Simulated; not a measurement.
Starting geometry of a relaxation of a model of amorphous Hf₁₈O₃₅H, as a machine-learned potential (CHGNet) left it. It is a model cell: composition and starting density were chosen by hand, and all elements were melted together. Formal charges leave 3 electrons over.

```xyz
54
Lattice="8.8401 0.0000 0.0000 0.0000 8.8401 0.0000 0.0000 0.0000 8.8401" Properties=species:S:1:pos:R:3 pbc="T T T"
Hf     8.5112     6.5935     1.6844
Hf     5.6481     7.6142     0.3907
Hf     0.2631     8.5114     7.9233
Hf     3.0521     6.6486     6.7599
Hf     0.3605     0.6951     3.1866
Hf     5.8128     8.0987     5.9752
Hf     2.9052     0.6450     1.1879
Hf     6.3079     1.8882     0.0585
Hf     2.8902     6.5909     3.5496
Hf     1.1226     4.4710     8.0449
Hf     8.0778     2.7722     6.2789
Hf     0.6591     3.7336     2.4645
Hf     8.4195     6.3200     5.1147
Hf     3.8981     3.7301     1.0513
Hf     6.2648     1.8804     3.1704
Hf     3.3794     1.2036     4.4815
Hf     4.7002     3.9844     6.3328
Hf     5.9360     5.1049     3.3200
O      3.8327     5.4503     5.2005
O      7.7202     7.4189     0.0165
O      6.3157     3.3137     7.3630
O      5.7543     0.2727     7.7333
O      5.9018     3.4793     4.5987
O      7.9036     1.6047     4.6081
O      5.0522     6.6585     7.4227
O      1.6016     6.5482     5.1345
O      8.6628     4.7281     0.7412
O      4.0053     1.9112     2.6494
O      3.8105     7.7466     1.2625
O      7.9360     7.9366     6.2570
O      1.1035     2.8714     6.8903
O      2.2559     0.4211     7.9924
O      1.6058     2.3180     3.6803
O      8.4485     7.6842     3.4438
O      1.5061     5.7786     2.4010
O      8.0864     4.9782     3.4186
O      3.3330     4.6451     7.9409
O      8.0878     1.4466     7.9276
O      5.4266     0.5608     4.4401
O      4.2032     1.9584     0.1305
O      1.3827     6.5917     7.9059
O      5.9126     3.4315     1.6750
O      8.1834     2.1824     2.1343
O      3.6852     2.4106     5.9820
O      6.2970     6.4401     4.8084
O      2.3629     8.6443     3.2624
O      8.4245     4.8368     6.4917
O      6.4185     6.3697     1.8329
O      4.0089     5.1011     2.5874
O      1.9321     3.2039     0.9076
O      3.6495     8.2241     5.6534
O      6.2286     0.4901     1.5791
O      0.8460     8.7366     1.2236
H      2.3988     1.2450     7.4561
```

These are PBE, scalar-relativistic without spin-orbit coupling (plane waves to 420 eV, PAW) values and carry that method's errors. Sampling: the zone centre alone; Fermi-Dirac width 0.02 eV; collinear spin, started from a total moment of 1 μB (at the end a net moment of 1.0 μB). The cell is held.

Cut-offs for bonds: Hf-Hf 3.34 Å, Hf-O 2.54 Å, Hf-H 2.27 Å, O-O 1.58 Å, O-H 1.16 Å, H-H 0.90 Å. Two cations that share two anions don't count as bonded, nor two that share one unless they lie closer than Hf-Hf 3.25 Å.

Task: What does the relaxation do?

Result: The energy falls by 19 meV/atom in 20 steps, and the largest force component goes from 0.91 to 0.015 eV/Å. Self-consistency was reached. Stress components of up to 6.4 GPa stay. Mean coordination at one set of cut-offs (metal atoms count anions alone where O, N, F or Cl are present): Hf 5.94 to 5.94, O 3.09 to 3.09, H 1.00 to 1.00.

Task: Which 12 atoms move most, and how (Å, apart from the cell's own change and a common shift)?

Result: 
```json
[
 {"atom": "H54", "dx": "0.47", "dy": "-0.37", "dz": "-0.14"},
 {"atom": "O32", "dx": "0.26", "dy": "-0.32", "dz": "-0.17"},
 {"atom": "O36", "dx": "-0.02", "dy": "-0.28", "dz": "0.31"},
 {"atom": "O23", "dx": "-0.37", "dy": "0.00", "dz": "-0.19"},
 {"atom": "Hf5", "dx": "-0.03", "dy": "-0.02", "dz": "0.41"},
 {"atom": "O21", "dx": "0.08", "dy": "-0.07", "dz": "-0.32"},
 {"atom": "Hf1", "dx": "0.20", "dy": "0.21", "dz": "-0.16"},
 {"atom": "O51", "dx": "0.04", "dy": "-0.17", "dz": "-0.22"},
 {"atom": "Hf8", "dx": "-0.15", "dy": "0.14", "dz": "-0.18"},
 {"atom": "O19", "dx": "-0.19", "dy": "-0.05", "dz": "0.15"},
 {"atom": "Hf3", "dx": "0.08", "dy": "0.16", "dz": "-0.17"},
 {"atom": "O24", "dx": "-0.21", "dy": "-0.07", "dz": "0.10"}
]
```
